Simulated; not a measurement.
For brucite Mg(OH)2 (model structure), rVV10 (PAW) gives:

| Quantity | Value |
|---|---|
| lattice parameter a | 3.177 Å |
| c axis length | 4.680 Å |

**Question.** What does r²SCAN+rVV10 (plane waves, PAW) give for the same quantities?

**Answer.** 
- lattice constant a: 3.134 Å (shrinks by 1.4 %)
- lattice parameter c: 4.611 Å (drops by 1.5 %)

Changes are worked out from the printed values.

Unless a cell is named, each level is at its own relaxed cell (rVV10 8.18, r²SCAN+rVV10 7.84 Å³/atom).

The program's density-functional and Hartree–Fock values are scalar-relativistic unless marked +SOC, with PAW data made under PBE.

A model structure was made by putting elements into a prototype or built by hand; here it ended with the formula and space group of a phase in our tables.
